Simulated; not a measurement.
The reference is MgS in the rock salt structure (space group Fm-3m, No. 225).

```
MgS
1.0
    0.00000     2.61484     2.61484
    2.61484     0.00000     2.61484
    2.61484     2.61484     0.00000
Mg S
1 1
Cartesian
  0.00000   0.00000   0.00000
  2.61484   2.61484   2.61484
```

Cartesian axes are those of the cell as printed.

All numbers come from Kohn–Sham DFT with the PBE functional, run with PAW and 420 eV plane waves, no spin-orbit coupling.

Before the change:

| Item | Result |
|---|---|
| Valence-band top at Γ | 0.00, 0.00, 0.00 eV |

It is then changed as follows: compressive biaxial strain of 1.67 % in the plane normal to [111], as in epitaxy on a mismatched substrate; the out-of-plane cell vector and the atoms relax.

Q: Predict the new valence-band top at Γ and ratio −ε⊥/ε∥.

A: The valence-band top at Γ (three highest levels, from the VBM) becomes 0.00, 0.00, -0.24 eV (base: 0.00, 0.00, 0.00 eV); the ratio −ε⊥/ε∥ comes out as 0.53.

The levels and masses belong to the bands next to the band gap. Stability against distortions was not tested.
